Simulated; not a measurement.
**SiS2 (Ibam, No. 72)**

The numbers are results of PBEsol (PAW), not measurements.

Settings: plane-wave cutoff 500 eV, 10×10×10 k mesh, gaussian smearing 0.02 eV, scalar-relativistic PAW data made under PBE.

Cell: relaxed at this level.

```yaml
equilibrium_volume_per_atom: 26.17 Å³/atom
band_gap: 2.80 eV (on the SCF k mesh)
```

Note: the volume lies 6 % above that of the published cell.

The computed numbers hold no vibrational or temperature effects.

Cost on a shared machine: roughly 6 core-minutes.
